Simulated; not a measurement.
Worked sum: formation energy of BaS (rock salt, Fm-3m) from the elements

Subject: the formation energy of BaS (rock salt, Fm-3m) from the elements. Reaction: S (Fddd) + Ba (bcc) → BaS (rock salt). Negative: the products are lower in energy. The value is per atom of the solid.

BaS (rock salt, Fm-3m), 2 atoms in the cell. Conventional cell: a = 6.3609 Å, b = 6.3609 Å, c = 6.3609 Å, α = 90.00°, β = 90.00°, γ = 90.00°.

Setting: static, neutral cells (PAW) whose structures rest at the PBE+D3(BJ) level. The program runs with its default PAW set. Other levels take these structures. The lattices are those relaxed with PBE+D3(BJ), so at other levels the solids can be strained, which adds to the spread. Larger cells are relaxed from a start prepared with the learned potential CHGNet, on a coarser mesh till forces fall under 0.03 eV/Å, which some starts already meet. The runs are scalar-relativistic, without spin-orbit coupling.

Total energies of the cells in eV, at zero smearing width. They compare only within one column; the weights balance every element.

| cell | atoms | weight | r2SCAN+D4 | RPBE |
|---|---|---|---|---|
| BaS (rock salt) | 2 | +32 | -6875.29155 | -6868.92785 |
| S (Fddd) | 32 | −1 | -28989.14945 | -28976.18923 |
| Ba (bcc) | 1 | −32 | -5964.48163 | -5959.16869 |

r2SCAN+D4: 32 × (-6875.29155) − (-28989.14945) − 32 × (-5964.48163) = -156.768 eV; dividing by 64 atoms gives -2.45 eV/atom.

RPBE: 32 × (-6868.92785) − (-28976.18923) − 32 × (-5959.16869) = -136.104 eV; dividing by 64 atoms gives -2.13 eV/atom.

What follows from the r2SCAN+D4 value: A formula unit of BaS has 2 atoms, so it forms with -2.4495 × 2 = -4.899 eV, or -472.7 kJ/mol at 96.485 kJ/mol per eV.
